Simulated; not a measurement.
Step 3 of the relaxation of N on the O site + 1 H in corundum, charge 0: positions (Å) and forces (eV/Å). The numbers are results of PBE, PAW (plane waves to 420 eV), not measurements. 2×2×2 Γ-centred k-points, no spin polarisation. The relaxation began from host sites, with small random moves. Other starts of this defect can end lower.

```
121
Lattice="9.6175 0.0000 0.0000 -4.8088 8.3290 0.0000 0.0000 0.0000 13.1251" Properties=species:S:1:pos:R:3:forces:R:3 pbc="T T T"
Al    -0.0286    -0.0541     1.8983   -0.0804    0.1988    0.1771
Al    -0.0159     0.0259     4.5991    0.1993   -0.3834    0.2652
Al     0.0038    -0.0001     8.5122   -0.0390    0.0233   -0.1022
Al    -0.0043    -0.0080    11.1870    0.0116   -0.0232   -0.1310
Al    -0.0080     2.7612     0.2560    0.0652    0.0047   -0.0697
Al     0.1195     3.0496     4.3018    0.2874    0.7675    1.2453
Al     0.0067     2.7877     6.8779   -0.0199   -0.0596    0.0243
Al    -0.0016     2.7705    10.6981    0.0372    0.0198   -0.1167
Al     2.3846     1.3755     2.4395    0.0846    0.0521    0.0807
Al     2.4068     1.3986     6.3117    0.0491    0.0623    0.0086
Al     2.4064     1.3899     9.0005    0.0127    0.0630   -0.1036
Al     2.3929     1.3791    12.8840    0.0850    0.0205   -0.0433
N     -0.8364     1.0549     3.2304   -0.1420    0.1552    0.6819
O     -1.6680     2.8888     9.8397   -0.0032   -0.0152    0.1012
O     -0.7361     1.4911    12.0218   -0.0273    0.0328    0.0658
O     -1.4373     2.8347     5.4950    0.0501   -0.0790   -0.1591
O      1.4951    -0.0186     3.2762   -0.0061   -0.0046   -0.0040
O      0.7366     1.2765     9.8373   -0.0293   -0.0186    0.1061
O      0.7424     1.5672     5.4518    0.0402   -0.0699    0.1336
O     -0.7379     4.0403    12.0256   -0.0279    0.0015    0.0697
O      1.6638     0.1299     7.6508    0.0054   -0.0377   -0.0066
O      0.9381     1.3738     1.0851   -0.1093   -0.0116    0.0417
O      1.4723     2.7700    12.0319   -0.0636   -0.0208    0.0296
O      0.8223     4.1356     5.5461   -0.0549   -0.0160   -0.1406
O      3.1339     0.0989     1.0859   -0.0264   -0.0167   -0.0404
O      1.6780     2.6747     7.6641    0.0177   -0.0212    0.0988
O      3.3325    -0.0009     9.8412   -0.0139   -0.0134    0.0816
O      1.6995     2.9258     3.3084   -0.4610   -0.2901   -0.0044
O      3.8800     1.3952     7.6539   -0.0166   -0.0253    0.0489
O      3.1336     2.6530     1.1052    0.0488   -0.0306   -0.0996
Al    -2.4001     4.1462     1.9380   -0.0294   -0.0363    0.0225
Al    -2.4225     4.1782     4.6244    0.0956    0.0088    0.1272
Al    -2.4056     4.1700     8.5130    0.0326   -0.0034   -0.1310
Al    -2.4093     4.1541    11.1904    0.0269    0.0016   -0.1216
Al    -2.4061     6.9280     0.2390    0.0158   -0.0072    0.0176
Al    -2.4105     6.9445     4.1253    0.0484   -0.0345    0.1088
Al    -2.4094     6.9559     6.8066    0.0521   -0.0183    0.0016
Al    -2.4084     6.9367    10.6928    0.0212    0.0014   -0.1326
Al     0.0077     5.5674     2.4213    0.0512   -0.0300    0.0817
Al    -0.0001     5.6039     6.3551    0.0614   -0.0379   -0.0175
Al     0.0019     5.5564     9.0184    0.0245   -0.0230   -0.1232
Al    -0.0116     5.5367    12.8743    0.0219   -0.0115   -0.0095
O     -3.1278     5.4259     3.2829   -0.0323    0.0345   -0.0724
O     -4.0712     7.0547     9.8396    0.0375    0.0103    0.0829
O     -3.1444     5.6562    12.0238   -0.0203   -0.0186    0.0756
O     -3.8727     6.9579     5.4730   -0.0232    0.0642   -0.0694
O     -0.9082     4.1900     3.2982    0.0394   -0.1552    0.0575
O     -1.6695     5.4379     9.8443   -0.0428    0.0161    0.0993
O     -1.6596     5.6750     5.4781   -0.0752   -0.0200   -0.0594
O     -3.1451     8.2068    12.0269   -0.0104   -0.0100    0.0400
O     -0.7283     4.2908     7.6718   -0.0340    0.0671    0.0941
O     -1.4752     5.5365     1.0908   -0.0499    0.0171   -0.0323
O     -0.9386     6.9288    12.0257   -0.0151    0.0098    0.0477
O     -1.6603     8.2231     5.4763   -0.0671    0.0377   -0.0364
O      0.7295     4.2597     1.1038    0.0064    0.0541   -0.0707
O     -0.7415     6.8399     7.6649   -0.0259    0.0069    0.0003
O      0.9316     4.1613     9.8443    0.0017   -0.0372    0.1226
O     -0.7471     7.0446     3.2806   -0.0192   -0.0142   -0.0775
O      1.4785     5.5761     7.6801   -0.0037    0.0227    0.0500
O      0.7231     6.8104     1.0860   -0.0166   -0.0124   -0.0583
Al     4.7834    -0.0189     1.9331    0.0130    0.0137    0.1122
Al     4.8048    -0.0081     4.6119    0.0688    0.0293    0.1338
Al     4.8087     0.0095     8.5072    0.0242   -0.0117   -0.0957
Al     4.7986    -0.0042    11.1855    0.0079   -0.0148   -0.1103
Al     4.8026     2.7643     0.2468   -0.0825   -0.0092   -0.0049
Al     4.8260     2.7557     4.1239   -0.0649    0.0147    0.1072
Al     4.8150     2.7833     6.8109    0.0029   -0.0048   -0.0086
Al     4.8065     2.7727    10.6942   -0.0307   -0.0048   -0.1125
Al     7.1532     1.3494     2.4108   -0.0844    0.1084    0.0042
Al     7.2285     1.3906     6.3146   -0.0409    0.1421   -0.0720
Al     7.2089     1.3888     9.0010   -0.0191    0.0011   -0.1208
Al     7.2117     1.3657    12.8702   -0.0160   -0.0907   -0.0873
O      4.0619     1.2735     3.2813    0.0187   -0.0577   -0.0597
O      3.1409     2.8905     9.8419    0.0321   -0.0134    0.1050
O      4.0629     1.4953    12.0312    0.0023   -0.0158    0.0349
O      3.3531     2.7846     5.4765    0.0330   -0.0333   -0.0329
O      6.2362    -0.0316     3.2721    0.0749   -0.0046   -0.0640
O      5.5385     1.2771     9.8377   -0.0010    0.0330    0.0927
O      5.5577     1.5064     5.4584    0.0567   -0.0275   -0.0047
O      4.0695     4.0400    12.0288    0.0376    0.0068    0.0428
O      6.4770     0.1257     7.6611    0.0057   -0.0136    0.0476
O      5.7222     1.3709     1.0884    0.0089    0.0116    0.0138
O      6.2746     2.7630    12.0284    0.0271   -0.0097    0.0182
O      5.5465     4.0593     5.4761    0.0285    0.0038   -0.0587
O      7.9129     0.0659     1.0264    0.0630    0.0046   -0.0332
O      6.4868     2.6698     7.6488   -0.0095    0.0137    0.0642
O      8.1445    -0.0002     9.8357    0.0109   -0.0195    0.1095
O      6.4844     2.8914     3.2833   -0.0111   -0.0191   -0.1166
O      8.6893     1.3945     7.6588    0.0243   -0.0791    0.0676
O      7.9380     2.6515     1.0755   -0.0113   -0.0021    0.1020
Al     2.4087     4.1604     1.9358   -0.0978   -0.0037    0.0690
Al     2.4981     4.2015     4.6197   -0.0338    0.0565    0.2062
Al     2.4133     4.1775     8.5157   -0.0356   -0.0011   -0.1438
Al     2.4012     4.1541    11.1899   -0.0018    0.0081   -0.1221
Al     2.3887     6.9086     0.2205   -0.0358    0.0244    0.0732
Al     2.4165     6.9478     4.1271   -0.1107   -0.0372    0.0316
Al     2.4140     6.9537     6.8173   -0.0405   -0.0318    0.0165
Al     2.4009     6.9408    10.6857   -0.0246   -0.0134   -0.1655
Al     4.8215     5.5243     2.4288   -0.0761   -0.0561    0.0864
Al     4.8237     5.5681     6.3241   -0.0578   -0.0074    0.0189
Al     4.8107     5.5542     9.0009   -0.0334   -0.0223   -0.0932
Al     4.8037     5.5411    12.8704   -0.0375   -0.0410   -0.0188
O      1.6694     5.4355     3.2924    0.0621    0.0465   -0.0851
O      0.7311     7.0568     9.8409    0.0185    0.0167    0.1029
O      1.6544     5.6519    12.0240    0.0221    0.0203    0.0512
O      0.9344     6.9509     5.4782    0.0046    0.0498   -0.0311
O      3.8952     4.1463     3.2831    0.0464    0.0519   -0.0648
O      3.1413     5.4367     9.8431   -0.0159    0.0190    0.1002
O      3.1606     5.6803     5.4824    0.0532    0.0243    0.0130
O      1.6543     8.2010    12.0075    0.0091    0.0627    0.0443
O      4.0775     4.2833     7.6587    0.0130    0.0053    0.0452
O      3.3245     5.5259     1.0768    0.1216    0.0539   -0.0732
O      3.8711     6.9197    12.0088    0.0239    0.0077    0.0477
O      3.1380     8.2048     5.5011    0.0415   -0.0226   -0.0391
O      5.5441     4.2593     1.0942    0.0195    0.0421   -0.0240
O      4.0799     6.8295     7.6665    0.0249    0.0366    0.0226
O      5.7401     4.1614     9.8408    0.0114   -0.0106    0.0910
O      4.0673     6.9614     3.2774    0.0389    0.0546   -0.0761
O      6.2874     5.5584     7.6582   -0.0058    0.0374    0.0188
O      5.5397     6.8016     1.0743    0.0467   -0.0331   -0.0008
H     -0.3444     1.9032     3.3788   -0.0645   -0.4361   -2.4305
```

The cell's energy here lies 1.78 eV above the relaxed end, reached after 10 steps.
